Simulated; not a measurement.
The parent structure is a 16-atom supercell of AlAs in the zinc blende structure (space group F-43m, No. 216; a = 5.678 Å) at its relaxed geometry.

Method: DFT with r2SCAN, PAW potentials and a 500 eV plane-wave cutoff, no SOC.

One neutral defect a cell, atoms relaxed at fixed cell.

One change was made to it. Results:

The pressure goes from zero to 1.9 GPa; the largest displacement of a host atom from its site in the perfect cell comes out as 0.07 Å.

Question: Name the change that was made.
(A) As vacancy, symmetric start
(B) Nb on a Al site
(C) As interstitial (started 2.32 Å from the nearest host atom), symmetric start

Answer: B, Nb on a Al site. For comparison, the pressure in the other runs: As interstitial (started 2.32 Å from the nearest host atom), symmetric start gives 3.7 GPa; As vacancy, symmetric start gives -1.8 GPa.

Other magnetic orders, which the real material may have, were not ruled out. In so small a cell the defect repeats every few ångströms: this is an ordered compound, not a dilute defect. The mesh was chosen for an insulator and is coarse for the gapless case. Defects with a symmetric start kept the site's symmetry and may sit on a saddle; the others started slightly shaken. Starting moments died away, wholly or in part, for As vacancy; another magnetic solution may exist.
